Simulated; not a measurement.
Start from ZrB2 (space group P6/mmm, No. 191; a = 3.171 Å, c = 3.542 Å; relaxed with 0.1 eV smearing). Axes: x lies along a and z along c of the hexagonal cell.

Computed with PBE (PAW; 420 eV plane waves; scalar-relativistic without spin-orbit coupling).

Perturbation: the cell is stretched by 2.00 % along x with no lateral relaxation, atoms relaxed at fixed cell.

**Question.** Predict the stress tensor and what it implies for the stiffness.

**Answer.** Stress of the strained cell less that of the base (GPa, compression positive):
```
  -10.6     0.0     0.0
    0.0    -1.0     0.0
    0.0     0.0    -2.3
```

Then −Δσ_ii/ε with ε = 0.0200 gives secant stiffness values (nonlinear terms included at this strain): C11 ≈ 528 GPa, C12 ≈ 52 GPa and C13 ≈ 113 GPa.

As a check, the harmonic strain energy −½ V₀ Δσ:ε is 6.8 meV/atom; the computed energy rise is 6.9 meV/atom.

No phonon test of stability was made. The final runs are not spin-polarised.
